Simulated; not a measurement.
The slab is Si(100) 2x1 dimer surface, one row of 4 dimers, 5 layers, bottom layer H-capped and fixed, every top atom capped by H; cell 7.7 x 15.3 Å; H removed to leave two bare dimers; about 5 Å thick over the host's atoms, 24 atoms held; the lower dihydride is canted and the layers over it are shifted sideways by a few tenths of an Å, alike in all states. Level of theory: PBE-D3(BJ) (plane waves to 420 eV, PAW). Sampling: 2x1x1 k points. The slab states were run without spin polarisation; the end of this step has a dangling bond on Si(1) and an O that has lost its H, so an open-shell state, which was not tried, may lie lower and change the reaction energy and barriers. Results hold for this slab, coverage and mesh. Electronic energies at 0 K: ends relaxed, saddle points by climbing-image NEB or a search from the band's top, no zero-point energy. The saddle order is not shown. The ends were relaxed from one prepared geometry each.

Elementary step: the adsorbed fragment of H2O loses a further H to the nearest free site. It starts from the product of an earlier step (H2O dissociates at its O-H bond, O on Si and H on Si (intradimer)). Bonds to break: O(a0)-H(a2). Bonds to form or keep: Si(3)-H(a2).

Relaxed start, atoms near the reaction:

```
atom    x (Å)   y (Å)  z (Å)
------  -----  ------  -----
Si(1)   2.027   4.481  7.173
Si(2)   4.114   0.647  7.604
Si(3)   4.250   4.482  7.839
Si(4)   1.057   2.510  6.373
Si(5)   1.045   6.447  6.383
Si(6)   4.682   2.610  6.431
Si(7)   4.681   6.339  6.404
Si(8)   2.912   2.446  4.896
Si(9)   2.899   6.315  4.893
Si(10)  6.689   2.546  5.148
Si(11)  6.693   6.362  5.138
H(28)   4.634   0.610  9.013
Si(30)  1.710   8.327  7.622
Si(32)  4.130   8.294  7.607
Si(33)  4.084  12.141  7.612
Si(36)  4.701  10.224  6.394
H(59)   4.625  12.134  9.012
O(a0)   4.796   8.339  9.145
H(a1)   1.160   8.282  9.018
H(a2)   4.796   7.488  9.612
```

Problem. Is there a barrier, and what are it and the reaction energy?

Solution. Barrier 1.60 eV forward and 0.58 eV back, reaction energy +1.02 eV.

Problem. How long are the bonds that change, at the top of the path?

Solution. 
```csv
pair,start (Å),top (Å),end (Å)
Si(3)-H(a2),3.53,1.63,1.50
O(a0)-H(a2),0.97,1.69,3.84
```
